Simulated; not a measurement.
System: Sn vacancy in orthorhombic SrSnO3 (charge state -4). The step: a nearby Sn atom hops onto the vacant site; the atom moves 4.25 Å along (-0.52, 0.00, -0.52) of the unit cell; the moving atom starts with neighbours O at 1.97, O at 2.07, 2 O at 2.10, O at 2.12, O at 2.15 Å and ends with O at 1.97, O at 2.07, O at 2.10, O at 2.11, 2 O at 2.15 Å. DFT values are from the program (plane-wave PAW, 420 eV unless said) in a cell of 80 host sites, spin-restricted, static, with no finite-size correction. The charge state is imposed; whether it is stable for some Fermi level was not computed. Forms of the defect that were not tried may lie lower. For the PBE band: the saddle point's order was not checked.

| Level | Forward barrier (eV) | Cost of the band or of the saddle's single point |
|---|---|---|
| PBE, one k-point at (0.250, 0.250, 0.250), band relaxed | 5.00 | roughly 100 core-minutes |
| PBE, a 2×2×2 k-point mesh shifted by half a step, same geometries | 5.00 | roughly 8 core-minutes |
| r2SCAN at 500 eV, one k-point at (0.250, 0.250, 0.250), same geometries | … | about 4 core-minutes (a rough figure) |

### Question
What belongs in the gaps?

### Answer

- r2SCAN at 500 eV, one k-point at (0.250, 0.250, 0.250), same geometries, Forward barrier (eV): 5.37

The program is a code for electronic structure.
